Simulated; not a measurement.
## The (20-21) surface of hcp Lu in its 1x1 cell, outermost plane spacing 0.24 Å in the ideal cut

These are PBE (plane waves to 420 eV, PAW) values and carry that method's errors.

Model: 16-atom slab, 10.5 Å thick at the start (thin: gaps and levels are the slab's own), 11x4x1 mesh, Fermi-Dirac 0.1 eV, dipole correction, all atoms relaxed; held to the part of the start's symmetry that mesh and held atoms allow; no spin, no spin-orbit, no U.

The surface energy (mean of both faces) comes out as 1.11 J/m^2, the surface energy before relaxation comes out as 1.15 J/m² and the work function of the top face is 3.32 eV. The energy released by relaxation is 0.20 eV and the cost comes out as about 80 core-minutes (a rough figure).
